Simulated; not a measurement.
TlI (Cmcm, No. 63) was calculated with PBE0 (PAW).

Numerical settings: plane-wave cutoff 500 eV, 6×6×4 k mesh (along the axes of the cell as run), gaussian smearing 0.02 eV, scalar-relativistic PAW data made under PBE.

Cell (relaxed with r²SCAN):

```yaml
crystal:
  lattice:
    - [2.33746, -6.55121, 0.00000]
    - [2.33746, 6.55121, 0.00000]
    - [0.00000, 0.00000, 5.25340]
  atoms:
    - { symbol: Tl, position: [0.39102, 0.60898, 0.75000] }
    - { symbol: Tl, position: [0.60898, 0.39102, 0.25000] }
    - { symbol: I, position: [0.13590, 0.86410, 0.75000] }
    - { symbol: I, position: [0.86410, 0.13590, 0.25000] }
```

Question: Estimate the band gap that the calculation returns.

Answer: 
* **band gap**: 3.64 eV (on the SCF k mesh)

Note: the cell comes from a level without a dispersion term, which matters for the spacing of layers, chains or molecules; cell and atoms aren't relaxed at this level (largest force component 0.03 eV/Å, pressure 0.3 GPa).

Spin–orbit coupling is not included; with these elements it can move the gap by several tenths of an eV or more.

Computed values are for the static lattice.

The program is an electronic-structure code.
